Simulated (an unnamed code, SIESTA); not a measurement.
TaAs (I4_1md, 4 atoms in the cell) computed with different codes at matched settings

Self-consistent single point.

```yaml
crystal:
  lattice:
    - [-1.74368, 1.74368, 5.94246]
    - [1.74368, -1.74368, 5.94246]
    - [1.74368, 1.74368, -5.94246]
  atoms:
    - { symbol: Ta, position: [0.49997, 0.99997, 0.50000] }
    - { symbol: Ta, position: [0.74997, 0.74997, 0.00000] }
    - { symbol: As, position: [0.08263, 0.58263, 0.50000] }
    - { symbol: As, position: [0.33263, 0.33263, 0.00000] }
```

Shared settings, as the unnamed code writes them: kpoints.mp_grid.grid = 8 8 8; magnetization.spin_orbit = true; scf.occupations.method = fermi_dirac; scf.occupations.width = 0.136 eV. Potentials and cutoffs stand in the table.

```json
[
 {"code": "unnamed code", "model": "PBE with spin-orbit coupling, PAW files", "pressure (GPa)": "-4.24", "largest force (eV/Å)": "0.004", "cutoff": "420 eV"},
 {"code": "SIESTA", "model": "GGA PBE with spin-orbit coupling, numerical atomic orbitals DZP, PseudoDojo PBE fully relativistic norm-conserving potentials (rewritten from UPF to PSML)", "pressure (GPa)": "–", "largest force (eV/Å)": "0.079", "cutoff": "grid 400 Ry"}
]
```

A dash marks a value that a program does not give, or that is left out as unsure.

The spread over the programs that give each value: largest force within 0.075 eV/Å.

SIESTA uses small atom-centred bases, whose incompleteness enters pressures, forces and empty levels differently from a plane-wave cutoff.

The starting cell comes from a database of computed structures (which also holds hypothetical and non-ambient phases and stackings), without a prior relaxation at this level. Its lattice was rescaled by a random factor within 2.5 % of one.

Keys are those of the unnamed code.
